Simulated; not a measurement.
The reference is V in the bcc (W type) structure (space group Im-3m, No. 229; a = 2.999 Å; relaxed with 0.1 eV smearing). Axes: x, y, z lie along the cube axes.

Computed with PBE (PAW; 420 eV plane waves; without spin-orbit coupling), earlier PAW set.

One thing is altered: biaxial strain +1.11 %, plane normal [001], relaxed out of plane (Cartesian); in-plane vectors clamped, the third vector and the atoms free.

Question: What happens to the ratio −ε⊥/ε∥ and in-plane stress?

Answer: The ratio −ε⊥/ε∥ is 1.05; the mean in-plane stress (compression positive) comes out as -2.7 GPa.

No phonon test of stability was made. Starting moments died away, wholly or in part, for the base; another magnetic solution may exist. All final runs are without spin polarisation.
